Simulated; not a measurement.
Consider a 54-atom cell of (Ga,In)P started in the zinc blende structure, site fractions Ga 0.333, In 0.667, short-range order 0.00 among the nearest mixed sites of the first mixed sublattice (0 is random, a negative value favours unlike neighbours), space group P1 at the end. Its start:

```yaml
crystal:
  lattice:
    - [-0.00064, 8.67389, 8.67458]
    - [8.67343, -0.00020, 8.67414]
    - [8.67083, 8.67084, 0.00240]
  atoms:
    - { symbol: Ga, position: [0.00423, 0.99626, 0.00021] }
    - { symbol: In, position: [0.99853, 0.00521, 0.32797] }
    - { symbol: In, position: [0.00584, 0.00535, 0.66743] }
    - { symbol: Ga, position: [0.00145, 0.33169, 0.99783] }
    - { symbol: Ga, position: [0.99975, 0.33882, 0.33368] }
    - { symbol: Ga, position: [0.00022, 0.33805, 0.66469] }
    - { symbol: In, position: [0.00842, 0.66348, 0.00467] }
    - { symbol: Ga, position: [0.00286, 0.66112, 0.33273] }
    - { symbol: In, position: [0.00171, 0.65588, 0.66552] }
    - { symbol: In, position: [0.32623, 0.00196, 0.99769] }
    - { symbol: In, position: [0.32890, 0.00192, 0.33557] }
    - { symbol: In, position: [0.32812, 0.99697, 0.67228] }
    - { symbol: In, position: [0.32381, 0.34098, 0.00093] }
    - { symbol: In, position: [0.32444, 0.34324, 0.33515] }
    - { symbol: Ga, position: [0.32526, 0.33714, 0.66690] }
    - { symbol: Ga, position: [0.32677, 0.66874, 0.00197] }
    - { symbol: In, position: [0.33158, 0.65810, 0.33404] }
    - { symbol: In, position: [0.33676, 0.66417, 0.67165] }
    - { symbol: In, position: [0.66981, 0.00019, 0.00268] }
    - { symbol: In, position: [0.67464, 0.99016, 0.33439] }
    - { symbol: In, position: [0.66418, 0.00059, 0.66405] }
    - { symbol: In, position: [0.67085, 0.33773, 0.99664] }
    - { symbol: Ga, position: [0.66727, 0.33746, 0.33128] }
    - { symbol: In, position: [0.66951, 0.33939, 0.66136] }
    - { symbol: In, position: [0.66544, 0.65857, 0.99980] }
    - { symbol: In, position: [0.67266, 0.66100, 0.33753] }
    - { symbol: Ga, position: [0.66836, 0.66359, 0.66662] }
    - { symbol: P, position: [0.07273, 0.09334, 0.07178] }
    - { symbol: P, position: [0.07623, 0.10052, 0.41150] }
    - { symbol: P, position: [0.07427, 0.09662, 0.76030] }
    - { symbol: P, position: [0.07096, 0.40796, 0.09356] }
    - { symbol: P, position: [0.06952, 0.42163, 0.42193] }
    - { symbol: P, position: [0.08559, 0.40267, 0.75494] }
    - { symbol: P, position: [0.08691, 0.75387, 0.08994] }
    - { symbol: P, position: [0.07806, 0.74694, 0.40920] }
    - { symbol: P, position: [0.08243, 0.74882, 0.75059] }
    - { symbol: P, position: [0.41477, 0.08474, 0.08196] }
    - { symbol: P, position: [0.41729, 0.08505, 0.41795] }
    - { symbol: P, position: [0.40843, 0.09848, 0.74418] }
    - { symbol: P, position: [0.41247, 0.43095, 0.07836] }
    - { symbol: P, position: [0.42625, 0.40538, 0.42748] }
    - { symbol: P, position: [0.41245, 0.41134, 0.74455] }
    - { symbol: P, position: [0.40909, 0.74604, 0.08043] }
    - { symbol: P, position: [0.41787, 0.74721, 0.41676] }
    - { symbol: P, position: [0.42573, 0.74093, 0.76074] }
    - { symbol: P, position: [0.76649, 0.08039, 0.07844] }
    - { symbol: P, position: [0.74552, 0.09889, 0.40915] }
    - { symbol: P, position: [0.75100, 0.08587, 0.74788] }
    - { symbol: P, position: [0.76258, 0.40468, 0.09342] }
    - { symbol: P, position: [0.76231, 0.40810, 0.40570] }
    - { symbol: P, position: [0.76061, 0.42587, 0.73970] }
    - { symbol: P, position: [0.75320, 0.74618, 0.08286] }
    - { symbol: P, position: [0.76335, 0.73519, 0.42671] }
    - { symbol: P, position: [0.74631, 0.74455, 0.74473] }
```

The mixing enthalpy is taken against the end members in the zinc blende type, relaxed in the same cell and mesh.

The numbers are results of PBE (plane waves to 420 eV, PAW), not measurements. Spin–orbit coupling is left out; PBE gaps are too small against experiment. Its k-point mesh 2×2×2 shifted by 0.5, 0.5, 0.5, Fermi–Dirac width 0.01 eV.

```csv
end member,weight,volume per atom (Å³),PBE gap (eV)
GaP,0.333,20.88,1.53
InP,0.667,26.46,0.44
```

Question: Predict the alloy's volume, bond lengths, mixing enthalpy and gap.

Answer: 
| Item | Value |
|---|---|
| volume per atom | 24.52 Å³ |
| In–P bonds (within 1.22 times the sum of covalent radii) | 2.561 Å on average, from 2.524 to 2.601 (72) |
| Ga–P bonds (within 1.22 times the sum of covalent radii) | 2.432 Å on average, from 2.382 to 2.490 (36) |
| mixing enthalpy per site of the mixed sublattice | 46 meV |
| departure of the mean lattice parameter from Vegard's line | under 0.15 %, inside the noise of the relaxations |
| PBE gap over the mesh and listed points off it | 0.58 eV |
